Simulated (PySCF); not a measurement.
Checking a run of PySCF on As (Pm-3m, 1 atom in the cell). The aim is a self-consistent single point with DFT PBESOL, Gaussian basis gth-szv, GTH pseudopotentials gth-pbe, FFT density fitting with multigrid.

Cell that was meant: a = 2.7321 Å, b = 2.7321 Å, c = 2.7321 Å, α = 90.00°, β = 90.00°, γ = 90.00°.

Part of the input:

```python
kpts = cell.make_kpts([8, 8, 8])
kdft = dft.KRKS(cell, kpts).multigrid_numint()
kdft.xc = 'PBESOL'
kdft.conv_tol = 0.037
kdft.max_cycle = 60
kdft.diis_start_cycle = 5
kdft.damp = 0.5
```

Output, abridged:

```
pyscf/pbc/gto/cell.py:1403: UserWarning: Electron number 5 and spin 0 are not consistent in cell

   [... lines left out ...]
diis_start_cycle = 5
diis_space = 8
diis_damp = 0
SCF conv_tol = 0.037
SCF conv_tol_grad = None
SCF max_cycles = 60

******** PBC SCF flags ********
N kpts = 512
Exchange divergence treatment (exxdiv) = ewald
    madelung (= occupied orbital energy shift) = 0.06869487770748964
    Total energy shift due to Ewald probe charge = -1/2 * Nelec*madelung = -0.171737194269
Smearing method = gauss
DF object = <pyscf.pbc.df.fft.FFTDF object>
Uniform grid, mesh = [19 19 19]
Set gradient conv threshold to 0.192354
nelec by numeric integration = 4.999999999999595
init E= -6.27436007225736
    sigma = 0.00367493  Optimized mu = 0.31607272535  entropy = 0.0527719416354
nelec by numeric integration = 5.000000000031813
    Total E(T) = -6.26936011587967  Free energy = -6.26955404907114  E0 = -6.2694570824754
cycle= 1 E= -6.26936011587967  delta_E= 0.005  |g|= 0.0182  |ddm|= 41.7
    sigma = 0.00367493  Optimized mu = 0.314034104862  entropy = 0.0527766725955
nelec by numeric integration = 5.000000000031803
    Total E(T) = -6.26936128722589  Free energy = -6.26955523780331  E0 = -6.2694582625146
Extra cycle  E= -6.26936128722589  delta_E= -1.17e-06  |g|= 0.000233  |ddm|= 0.107
converged SCF energy = -6.26936128722589
electrons per cell = 5.000000
highest filled level = 0.313764 Ha, lowest empty level = 0.322538 Ha
```

Task: Can these results be used? Check the input.

Result: The energy can be used here, but the input is not sound: its convergence threshold is too loose to guarantee a converged result. A loop that stops early leaves an energy error of second order in the density error, but errors of first order in forces and stress. To fix it, tighten the threshold. The run converged in 1 iterations, and against the sound input the free energy is nearly the same (within 1 meV/atom).

An input that runs soundly differs in these lines (not the only fix; some lines may just follow from the change or write a value another way):
```diff
-kdft.conv_tol = 0.037
+kdft.conv_tol = 1e-08
```

With that input, the run converged in 6 iterations: free energy E − TS -170.6033 eV; Fermi level (on the code's own zero) 8.55 eV (DFT PBESOL, Gaussian basis gth-szv, GTH pseudopotentials gth-pbe, FFT density fitting with multigrid).

On the sound input: the starting cell comes from a database of computed structures (which also holds hypothetical and non-ambient phases and stackings), without a prior relaxation at this level. Its lattice was rescaled by a random factor within 2.5 % of one. Values carry the incompleteness of an atom-centred basis.
